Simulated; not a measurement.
## AgI (Fm-3m, No. 225; start mp-22919; another space group than a measured phase of this formula): smallest direct gap on the k points sampled by level of theory

No measured value is used here.

```csv
level (code),value (eV)
LDA,2.35
PBEsol,2.48
HSE06,3.73
HSE06+SOC,3.33
PBE0,4.38
```

Computed values are for a static lattice. Levels without +SOC have no spin–orbit coupling; where heavier elements are present it shifts gaps, mostly down, and can invert bands.  Values are at the PBEsol cell. Cutoffs and k meshes differ between the levels. The program's density-functional and Hartree–Fock values are scalar-relativistic unless marked +SOC, with PAW data made under PBE.

A start named mp-… is a Materials Project structure, which can be a computed phase never made.

The program is an electronic-structure code.
